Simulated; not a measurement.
WO3, pressure series

Base system: WO$_{3}$ (space group P6/mmm, No. 191; a = 7.442 Å, c = 3.826 Å).

Cell and atoms are relaxed at each pressure.

Levels (PAW): PBE (420 eV, spin-orbit coupling left out); PBEsol (420 eV, spin-orbit coupling left out).

The base cell above is that of PBE; each level relaxes its own structures.

```
case              lattice parameter a, PBE  lattice parameter a, PBEsol
----------------  ------------------------  ---------------------------
pressure −2 GPa                14.123 bohr                  14.020 bohr
pressure −1 GPa                14.093 bohr                          ___
pressure 0.3 GPa               14.055 bohr                          ___
pressure 0.7 GPa               14.044 bohr                  13.945 bohr
pressure 1.5 GPa               14.021 bohr                  13.923 bohr
pressure 3 GPa                 13.979 bohr                          ___
pressure 5 GPa                 13.925 bohr                  13.831 bohr
pressure 7.5 GPa               13.860 bohr                          ___
pressure 10 GPa                13.797 bohr                  13.708 bohr
```

Complete the table.


- pressure −1 GPa, lattice parameter a, PBEsol: 13.992 bohr
- pressure 0.3 GPa, lattice parameter a, PBEsol: 13.956 bohr
- pressure 3 GPa, lattice parameter a, PBEsol: 13.883 bohr
- pressure 7.5 GPa, lattice parameter a, PBEsol: 13.769 bohr

PBE lies above PBEsol in every row, by 0.089 bohr to 0.103 bohr. They put the cases in the same order.

Load acts through the strain it causes; cell and atoms are relaxed under it. Stability against distortions was not tested. No other phases were tried under pressure.
